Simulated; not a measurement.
Take Pb in the fcc (Cu type) structure (space group Fm-3m, No. 225; relaxed with 0.1 eV smearing) as the base.

```xyz
1
Lattice="0.0000 2.4671 2.4671 2.4671 0.0000 2.4671 2.4671 2.4671 0.0000" Properties=species:S:1:pos:R:3 pbc="T T T"
Pb     0.0000     0.0000     0.0000
```

Cartesian axes are those of the cell as printed.

Method: PBEsol/PAW, no spin-orbit coupling.

Before the change:

```
Quantity                         Value
-----------------------------  -------
Pressure                       0.0 GPa
Shortest interatomic distance  3.489 Å
```

One thing is altered: the cell is compressed by 4.20 % along z with no lateral relaxation, atoms relaxed at fixed cell.

### Question
Predict the new pressure.

### Answer
The pressure (mean of the normal stresses, compression positive) goes from zero to 2.3 GPa.

The cells carry an imposed strain or load. Whether these cells are dynamically stable was not tested.
